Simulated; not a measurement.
Zinc-blende ZnO (metastable phase), treated with BLYP (plane waves, PAW).

Settings: plane-wave cutoff 520 eV, 12×12×12 k mesh, Fermi–Dirac smearing 0.01 eV, scalar-relativistic PAW data made under PBE.

On both sides of the equilibrium volume: at 12.461 Å³/atom the pressure is 2.53 GPa and the direct gap at Γ 0.768 eV; at 12.969 Å³/atom they are -2.27 GPa and 0.698 eV. The fitted bulk modulus is 120 GPa.

**Question.** Work out the volume deformation potential of this gap and its pressure coefficient, in two ways.

**Answer.** a_V = dE_g/d ln V = (0.698 − 0.768)/ln(12.969/12.461) = -1.75 eV. Since dP = −B d ln V, dE_g/dP = −a_V/B = 15 meV/GPa. Straight from the pressures: (0.768 − 0.698)/(2.53 − (-2.27)) = 15 meV/GPa. At this level and over this range the gap at Γ widens under pressure.

Note: the relaxation could not lower the start's symmetry, so the cell can be a saddle point above a distorted one.
